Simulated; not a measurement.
System: NiI (P6₃mc, No. 186; start mp-973936). Method: r²SCAN (plane waves, PAW).

Numerical settings: plane-wave cutoff 560 eV, 18×18×8 k mesh (along the axes of the cell as run), Fermi–Dirac smearing 0.05 eV, spin-polarised with ferromagnetic order (both Ni moments parallel), scalar-relativistic PAW data made under PBE.

Cell (relaxed with PBEsol):

```cif
data_I2Ni2
_chemical_formula_sum 'Ni2 I2'
_space_group_name_H-M_alt 'P 1'
_space_group_IT_number 1
_cell_length_a 3.97058
_cell_length_b 3.97058
_cell_length_c 6.77216
_cell_angle_alpha 90.000
_cell_angle_beta 90.000
_cell_angle_gamma 120.000
loop_
_space_group_symop_operation_xyz
  'x, y, z'
loop_
_atom_site_label
_atom_site_type_symbol
_atom_site_fract_x
_atom_site_fract_y
_atom_site_fract_z
_atom_site_occupancy
Ni1 Ni 0.33333 0.66667 0.36925 1
Ni2 Ni 0.66667 0.33333 0.86925 1
I1 I 0.33333 0.66667 0.00576 1
I2 I 0.66667 0.33333 0.50576 1
```

**Question.** Predict the magnetic moment (largest site, within a sphere).

**Answer.** 
* **magnetic moment (largest site, within a sphere)**: 0.62 μB

Note: the magnetic order was assumed, not searched for or taken from measurement; cell and atoms aren't relaxed at this level (pressure 3.9 GPa); functionals without U or exact exchange can leave correlated insulators metallic, so the missing gap need not be real.

Moments are spin moments.

Spin–orbit coupling is not included.

The computed numbers hold no vibrational or temperature effects.

Computing time: around 12 core-minutes (rough).

A start named mp-… is a Materials Project structure, which can be a computed phase never made.
